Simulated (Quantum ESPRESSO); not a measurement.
Worked example: self-consistent single point of RbSrCO₃F (P-6m2, 7 atoms in the cell) in Quantum ESPRESSO.

Computed with PBEsol, GBRV 1.5 ultrasoft (PBESOL) pseudopotentials (plane waves; Quantum ESPRESSO).

```yaml
crystal:
  lattice:
    - [5.40333, 0.00000, 0.00000]
    - [-2.70166, 4.67942, 0.00000]
    - [0.00000, 0.00000, 4.89106]
  atoms:
    - { symbol: Rb, position: [0.66667, 0.33333, 0.00000] }
    - { symbol: Sr, position: [0.00000, 0.00000, 0.50000] }
    - { symbol: C, position: [0.33333, 0.66667, 0.50000] }
    - { symbol: O, position: [0.47335, 0.94670, 0.50000] }
    - { symbol: O, position: [0.47335, 0.52665, 0.50000] }
    - { symbol: O, position: [0.05330, 0.52665, 0.50000] }
    - { symbol: F, position: [0.00000, 0.00000, 0.00000] }
```

Reference input (self-consistent single point, DFT, PBEsol, plane waves, GBRV 1.5 ultrasoft (PBESOL) pseudopotentials): ecutwfc = 40 Ry; ecutrho = 200 Ry; occupations = smearing; smearing = gauss; degauss = 0.0036749 Ry; K_POINTS = automatic 5 5 5 0 0 0; conv_thr = 1e-08 Ry. This run's input differs from it in these lines:

```diff
@@ -14,4 +14,4 @@
  ntyp = 5
- ecutwfc = 40
- ecutrho = 200
+ ecutwfc = 16
+ ecutrho = 80
  occupations = 'smearing'
```

Output, abridged:

```
     Self-consistent Calculation

     iteration #  1     ecut=    16.00 Ry     beta= 0.70

     negative rho (up, down):  1.404E-01 0.000E+00

     total energy              =    -277.51582329 Ry
     estimated scf accuracy    <       0.52932768 Ry

     iteration #  2     ecut=    16.00 Ry     beta= 0.70

     negative rho (up, down):  1.424E-01 0.000E+00

     total energy              =    -277.53910850 Ry
     estimated scf accuracy    <       0.04982598 Ry

     iteration #  3     ecut=    16.00 Ry     beta= 0.70

     negative rho (up, down):  1.431E-01 0.000E+00

     total energy              =    -277.54576202 Ry
     estimated scf accuracy    <       0.02128013 Ry

   [... 4 blocks of this kind left out ...]

     iteration #  8     ecut=    16.00 Ry     beta= 0.70

     negative rho (up, down):  1.432E-01 0.000E+00

     total energy              =    -277.55048172 Ry
     estimated scf accuracy    <       0.00000002 Ry

     iteration #  9     ecut=    16.00 Ry     beta= 0.70

     negative rho (up, down):  1.432E-01 0.000E+00
     End of self-consistent calculation

     the Fermi energy is     6.8733 ev

!    total energy              =    -277.55048172 Ry
     estimated scf accuracy    <          4.7E-10 Ry
     smearing contrib. (-TS)   =      -0.00000000 Ry
     internal energy E=F+TS    =    -277.55048172 Ry

     convergence has been achieved in   9 iterations

     negative rho (up, down):  1.432E-01 0.000E+00

     Forces acting on atoms (cartesian axes, Ry/au):

     atom    1 type  1   force =     0.00000000    0.00000000    0.00000000
     atom    2 type  2   force =     0.00000000    0.00000000    0.00000000
     atom    3 type  3   force =     0.00000000   -0.00000000    0.00000000
     atom    4 type  4   force =     0.00000000   -0.01919463    0.00000000
     atom    5 type  4   force =    -0.01662304    0.00959732    0.00000000
   [... lines left out ...]
     Total force =     0.033246     Total SCF correction =     0.000048
   [... lines left out ...]

     negative rho (up, down):  1.432E-01 0.000E+00
          total   stress  (Ry/bohr**3)                   (kbar)     P=    -1454.16
  -0.00991109  -0.00000000   0.00000000        -1457.97       -0.00        0.00
  -0.00000000  -0.00991109   0.00000000           -0.00    -1457.97        0.00
   0.00000000   0.00000000  -0.00983331            0.00        0.00    -1446.53

   JOB DONE.
```

The run converged in 9 iterations. Against the reference run the free energy goes up by 5.77 eV/atom, the pressure goes from -4.31 to -145.4 GPa, the largest force goes from 0.775 to 0.494 eV/Å and the gap on the mesh goes from 4.047 to 3.665 eV.

The starting cell comes from a database of computed structures (which also holds hypothetical and non-ambient phases and stackings), without a prior relaxation at this level. Its lattice was rescaled by a random factor within 2.5 % of one. At the lowered cutoff the pressure carries the error of an incomplete plane-wave basis.
